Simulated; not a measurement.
This input is the reference run, GaN in the rock salt structure (space group Fm-3m, No. 225), computed with PBEsol, no SOC:

Input:
```yaml
crystal:
  lattice:
    - [0, 2.109733516, 2.109733516]
    - [2.109733516, 0, 2.109733516]
    - [2.109733516, 2.109733516, 0]
  atoms:
    - { symbol: Ga, position: [0, 0, 0] }
    - { symbol: N, position: [0.5, 0.5, 0.5] }
basis: { ecutwfc: 420, ecutrho_ratio: 4, xc_grid: 2, fft_grid_basis: typed }
kpoints: { mp_grid: { grid: [31, 31, 31] } }
hamiltonian:
  xc: pbesol
  dispersion: none
  pseudopotentials: { kind: paw }
scf: { occupations: { method: fermi_dirac, width: 0.0259 }, convergence: { dr2_threshold: 0.0000000002 } }
output: { forces: true, stress: true }
checkpoint: { write: state.ck, write_every: 1000 }
```

Question: Write the input for this change: 0.0939 holes added to each cell, a density of 5.0×10^21 cm⁻³, with a uniform compensating background at fixed cell and a 300 K Fermi–Dirac width.

Answer: 
Input:
```yaml
crystal:
  lattice:
    - [0, 2.109733516, 2.109733516]
    - [2.109733516, 0, 2.109733516]
    - [2.109733516, 2.109733516, 0]
  atoms:
    - { symbol: Ga, position: [0, 0, 0] }
    - { symbol: N, position: [0.5, 0.5, 0.5] }
basis: { ecutwfc: 420, ecutrho_ratio: 4, xc_grid: 2, fft_grid_basis: typed }
kpoints: { mp_grid: { grid: [31, 31, 31] } }
hamiltonian:
  xc: pbesol
  dispersion: none
  pseudopotentials: { kind: paw }
total_charge: 0.093904
scf: { occupations: { method: fermi_dirac, width: 0.0259 }, convergence: { dr2_threshold: 0.0000000002 } }
relax: { f_tol: 0.005, max_steps: 30 }
output: { forces: true, stress: true }
checkpoint: { write: state.ck, write_every: 1000 }
```
This is the input that was run.

Carriers are added with a uniform compensating background; total energy and stress of such cells depend on the potential's zero and are not compared; many-body gap narrowing is missing at this level. No phonon test of stability was made. This is not the structure that GaN has at room temperature and ambient pressure.
